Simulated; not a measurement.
A geometry from early in the relaxation of the (111)B surface of zinc-blende ZnTe, Te-terminated, 2x2 with 2 H on 4 top atoms (bottom of the slab: 2 H on 4 bottom sites).

Host crystal: zinc-blende ZnTe, with a band gap (PBE, scalar-relativistic without spin-orbit coupling).

```xyz
36
Lattice="8.7398 0.0000 0.0000 -4.3699 7.5689 0.0000 0.0000 0.0000 31.0000" Properties=species:S:1:pos:R:3 pbc="T T T"
Zn     2.1850     1.2615     9.6220
Zn     6.5549     1.2615     9.6220
Zn     0.0000     5.0460     9.6220
Zn     4.3699     5.0460     9.6220
Te     0.0000     2.5230    10.5140
Te     4.3699     2.5230    10.5140
Te    -2.1850     6.3074    10.5140
Te     2.1850     6.3074    10.5140
Zn     0.0000     2.5230    13.1900
Zn     4.3699     2.5230    13.1900
Zn    -2.1850     6.3074    13.1900
Zn     2.1850     6.3074    13.1900
Te     0.0000     0.0000    14.0820
Te     4.3699     0.0000    14.0820
Te    -2.1850     3.7845    14.0820
Te     2.1850     3.7845    14.0820
Zn     0.0000     0.0000    16.7580
Zn     4.3699     0.0000    16.7580
Zn    -2.1850     3.7845    16.7580
Zn     2.1850     3.7845    16.7580
Te     2.1850     1.2615    17.6500
Te     6.5549     1.2615    17.6500
Te     0.0000     5.0460    17.6500
Te     4.3699     5.0460    17.6500
Zn     2.1850     1.2615    20.3260
Zn     6.5549     1.2615    20.3260
Zn     0.0000     5.0460    20.3260
Zn     4.3699     5.0460    20.3260
Te     0.0000     2.5230    21.2180
Te     4.3699     2.5230    21.2180
Te    -2.1850     6.3074    21.2180
Te     2.1850     6.3074    21.2180
H      2.1850     1.2615     8.0320
H      4.3699     5.0460     8.0320
H      0.0000     2.5230    22.9680
H      4.3699     2.5230    22.9680
```

Model: 36-atom slab, 14.9 Å thick at the start with caps and adatoms, 3x3x1 mesh, Fermi-Dirac 0.025 eV, dipole correction, one frame; no symmetry held; no spin, no spin-orbit, no U.

### Question
Which of the free atoms feel forces over three tenths of the largest with PBE, and what are they? Held atoms (counted from 1): 9, 10, 11, 12, 13, 14, 15, 16.

### Answer


| atom | Fx (eV/Å) | Fy | Fz |
|---|---|---|---|
| Zn3 | -0.18 | 0.09 | 1.09 |
| Zn2 | -0.18 | 0.11 | 1.07 |
| H36 | 0.00 | -0.01 | -1.00 |
| H35 | 0.00 | -0.02 | -0.99 |
| Zn1 | 0.14 | -0.07 | -0.90 |
| Zn4 | 0.14 | -0.09 | -0.89 |
| Zn26 | 0.01 | -0.90 | 0.01 |
| Zn25 | -0.01 | -0.89 | 0.04 |
| Zn28 | -0.01 | 0.87 | 0.09 |
| Zn27 | 0.01 | 0.85 | 0.06 |
| Te29 | 0.00 | 0.08 | 0.68 |
| Te30 | 0.00 | 0.08 | 0.67 |
| Te5 | -0.05 | 0.02 | -0.51 |
| Te8 | -0.04 | 0.03 | -0.49 |
